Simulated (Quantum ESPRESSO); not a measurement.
# Several settings converged on ZnSe (R3m, 2 atoms in the cell)

```xyz
2
Lattice="0.0000 2.8208 2.8208 2.8208 0.0000 2.8208 2.8208 2.8208 0.0000" Properties=species:S:1:pos:R:3 pbc="T T T"
Zn     0.0289     0.0289     0.0289
Se     1.4104     1.4104     1.4104
```

Base method: LDA (PZ), GBRV 1.5 ultrasoft (LDA) pseudopotentials (plane waves; Quantum ESPRESSO 7.5).

Base settings: ecutwfc = 50 Ry; ecutrho = 250 Ry; occupations = smearing; smearing = fermi-dirac; degauss = 0.000734986 Ry; potentials = {Zn: zn_lda_v1.uspp.F.UPF, Se: se_lda_v1.uspp.F.UPF}; K_POINTS = automatic 3 3 3 0 0 0; conv_thr = 1e-10 Ry; mixing_beta = 0.7.

The count of work is k-points × plane waves × bands × iterations; it is no time. Core times come from one kind of shared machine, to one figure; runs under 30 s give none.

**The cutoff for the base's potential files**

Moved along: ecutrho.

The second cell is the first with its lattice scaled by 0.98.

The mesh stays at the base's, so the ladder's end is converged at best in this setting alone.

Only quantities that move along the ladder and can be compared are tabulated; the gap is left out on so coarse a mesh.

```tsv
ecutwfc	free energy less the last step's (meV/atom)	energy of the compressed cell less the first (meV/atom)	pressure (GPa)	largest difference of a force vector from the last step's (eV/Å)	count of work / last
22 Ry	7881.59	-185.79	-280.64	0.038	0.12
35 Ry	49.09	10.38	-3.84	0.000	0.21
42 Ry	23.98	9.22	-1.08	0.000	0.28
75 Ry	4.08	9.25	-1.19	0.000	0.65
100 Ry	0.00	9.21	-1.06	0.000	1.0
```

Coarsest ecutwfc that holds the forces within 0.005 eV/Å of the last step, with all finer ones: 35 Ry, at 0.21 of the last step's count of work; the step before is off by 0.038 eV/Å.

Coarsest ecutwfc that holds the free energy within 5 meV/atom: not settled: the last two steps still differ by 4.1 meV/atom, over half the tolerance, so the ladder does not show it.

Coarsest ecutwfc that holds the pressure within 0.5 GPa of the last step, with all finer ones: 42 Ry, at 0.28 of the last step's count of work; the step before is off by 2.8 GPa.

At the lowest cutoff the pressure lies 280 GPa under the last step's, the usual sign of Pulay stress in an incomplete plane-wave basis.

**The cutoff for other potential files**

Level: DFT, LDA (PZ), plane waves, PSlibrary PAW (LDA) pseudopotentials.

In this ladder: pseudopotentials = {Zn: Zn.pz-dn-kjpaw_psl.1.0.0.UPF, Se: Se.pz-n-kjpaw_psl.1.0.0.UPF}. Moved along: ecutrho.

The second cell is the first with its lattice scaled by 0.98.

The mesh stays at the base's, so the ladder's end is converged at best in this setting alone.

Only quantities that move along the ladder and can be compared are tabulated; the gap is left out on so coarse a mesh.

```csv
ecutwfc,free energy less the last step's (meV/atom),energy of the compressed cell less the first (meV/atom),pressure (GPa),largest difference of a force vector from the last step's (eV/Å),count of work / last
22 Ry,7874.91,-156.17,-249.26,0.026,0.12
28 Ry,1163.72,-45.84,-54.30,0.005,0.13
35 Ry,92.88,11.48,-5.77,0.000,0.21
42 Ry,42.67,9.30,-1.04,0.001,0.28
50 Ry,28.55,9.45,-1.70,0.000,0.36
60 Ry,6.69,9.26,-1.29,0.000,0.47
75 Ry,3.25,9.36,-1.03,0.000,0.65
100 Ry,0.00,9.37,-1.01,0.000,1.0
```

Coarsest ecutwfc that holds the pressure within 0.5 GPa of the last step, with all finer ones: 60 Ry; the step before is off by 0.68 GPa.

Coarsest ecutwfc that holds the energy of the compressed cell less the first within 0.5 meV/atom of the last step, with all finer ones: 42 Ry, at 0.28 of the last step's count of work; the step before is off by 2.1 meV/atom.

Coarsest ecutwfc that holds the free energy within 5 meV/atom: not settled: the last two steps still differ by 3.2 meV/atom, over half the tolerance, so the ladder does not show it.

At the lowest cutoff the pressure lies 248 GPa under the last step's, the usual sign of Pulay stress in an incomplete plane-wave basis.

**The relaxed cell against the cutoff**

On ZnSe (F-43m, 2 atoms in the cell): atoms on their sites.

In this ladder: calculation = vc-relax; tprnfor = default; tstress = default. Moved along: ecutrho.

The mesh stays at the base's, so the ladder's end is converged at best in this setting alone.

Only quantities that move along the ladder and can be compared are tabulated; the gap is left out on so coarse a mesh.

```tsv
ecutwfc	relaxed volume (Å³/atom)	relaxation steps	core time / last (rough)
25 Ry	17.028	4	–
30 Ry	19.754	2	–
35 Ry	21.566	3	–
42 Ry	22.043	3	–
50 Ry	22.000	3	0.4
60 Ry	22.074	3	0.4
75 Ry	22.027	3	0.7
100 Ry	22.061	3	1
```

Coarsest ecutwfc that holds the relaxed volume within 0.11 Å³/atom of the last step, with all finer ones: 42 Ry; the step before is off by 0.50 Å³/atom.

At the lowest cutoff the cell relaxes to a volume 23 % smaller than at the highest.

On the base run: the starting cell has typed, rounded lattice constants, without a prior relaxation at this level. Its lattice was rescaled by up to half a per cent. One atom was moved a little off its site on purpose.
